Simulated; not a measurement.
LiH (rock salt), {111} plane, cut in the gap of 1.16 Å between H and Li layers, slip along 1/2<112>. One fault in a tilted cell, atoms relaxed along the normal alone, height held. The relaxation kept the symmetry of its start, so a lower minimum of less symmetry isn't excluded. Γ-centred 11×11×2 mesh, Fermi-Dirac smearing of 0.05 eV. On the geometry relaxed with PBE (plane waves, PAW), PBE's highest fault energy of the shifts 1/6, 1/3, 1/2 and 2/3 is 0.84 J/m². Spin-orbit coupling is left out.

Task: What does r2SCAN give on the same geometry, and which way does PBE differ? What does the single point cost against one with a GGA (PBEsol)?

Result: 0.90 J/m²: PBE lies below it by 6 %. The others differ from it by -9 % (LDA), -1 % (PBEsol). A single point costs under twice PBEsol's. r2SCAN is a yardstick, not the exact value, and runs at PBE's lattice, where the bulk stands at -2.7 GPa in LDA, -0.7 GPa in PBEsol, 0.0 GPa in r2SCAN.
